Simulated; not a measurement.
# (CaO)2/(ZrC)6 rock salt (001) superlattice on CaO

A (001) superlattice of 2 layers of CaO and 6 of ZrC (both in the rock salt type), in-plane lattice that of CaO; the cell holds Ca2O2Zr6C6.

The numbers are results of PBE (plane waves to 420 eV, PAW), not measurements. Scalar-relativistic, without spin–orbit coupling. Its k-point mesh 11×11×2, Fermi–Dirac width 0.05 eV.

period: 18.93 Å
in-plane lattice vector: 3.416 Å
strain of bulk ZrC held on this lattice, in plane and along the normal: +2.60 %, then -1.13 %

```
CELL_PARAMETERS angstrom
      3.41619     0.00000     0.00000
      0.00000     3.41619     0.00000
      0.00000     0.00000    18.93469
ATOMIC_POSITIONS crystal
  Ca 0.00000 0.00000 0.00132
  O  0.50000 0.50000 0.99784
  Ca 0.50000 0.50000 0.12811
  O  0.00000 0.00000 0.13159
  Zr 0.00000 0.00000 0.25812
  C  0.50000 0.50000 0.25832
  Zr 0.50000 0.50000 0.38051
  C  0.00000 0.00000 0.37944
  Zr 0.00000 0.00000 0.50310
  C  0.50000 0.50000 0.50305
  Zr 0.50000 0.50000 0.62633
  C  0.00000 0.00000 0.62638
  Zr 0.00000 0.00000 0.74892
  C  0.50000 0.50000 0.75000
  Zr 0.50000 0.50000 0.87131
  C  0.00000 0.00000 0.87111
```
